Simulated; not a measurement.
**ZnSiP2 under a change: P → Au**

The reference is ZnSiP$_{2}$ in the chalcopyrite structure (space group I-42d, No. 122; a = 5.353 Å, c = 10.445 Å).

The change: every P is replaced by Au, then cell and atoms are relaxed.

Computed with DFT with PBEsol, PAW potentials and a 420 eV plane-wave cutoff, scalar-relativistic without spin-orbit coupling. k-mesh 11×11×11 (Γ-centred); smearing 0.05 eV (Fermi–Dirac), for the changed cell.

| quantity | base | changed | shift |
|---|---|---|---|
| lattice parameter a | 10.116 bohr | 13.666 bohr | +3.550 bohr |
| c/a ratio | 1.951 | 0.734 | -1.2175 |
| space group | I-42d (No. 122) | I-42d (No. 122) | – |
| shortest interatomic distance | 4.261 bohr | 4.743 bohr | +0.482 bohr |
| band gap | 1.16 eV | zero | – |

Whether these cells are dynamically stable was not tested. As relaxed here, ZnAu2Si is a hypothetical phase, not in the database extracts checked. The final runs are not spin-polarised. ZnAu2Si changed shape or symmetry markedly on relaxing and may have left the parent's structure type.
